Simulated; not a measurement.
Base system: Au in the fcc (Cu type) structure (space group Fm-3m, No. 225; a = 4.0477 Å; relaxed with 0.1 eV smearing). Axes: x, y, z lie along the cube axes.

Computed with LDA/PAW, spin-orbit coupling left out.

Base values:

| Property | Value |
|---|---|
| Pressure | 0.0 GPa |
| Shortest interatomic distance | 2.862 Å |

Now apply this change: tensor shear ε_xy = +1.43 % (engineering shear γ = 0.0286), atoms relaxed at fixed cell.

Problem. How does this affect the pressure?

Solution. The pressure (mean of the normal stresses, compression positive) goes from zero to 0.2 GPa.

The cells carry an imposed strain or load. No phonon test of stability was made.
